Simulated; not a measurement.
Consider a (001) superlattice of 1 double layers of ZnS and 1 of ZnTe (both in the zinc blende type), in-plane lattice that of ZnTe; the cell holds Zn2S1Te1.

Computed with PBE (plane waves to 420 eV, PAW). Spin–orbit coupling is left out; with elements this heavy it can move edges by tenths of an eV. Its k-point mesh 6×6×4, Fermi–Dirac width 0.01 eV.

Problem. Predict its period and gap.

Solution. 
| Property | Result |
|---|---|
| period | 5.38 Å |
| in-plane lattice vector | 4.370 Å |
| strain of bulk ZnS held on this lattice, in plane and along the normal | +13.53 %, then -17.06 % |
| PBE gap of the superlattice over the mesh and listed points off it | 0.84 eV |
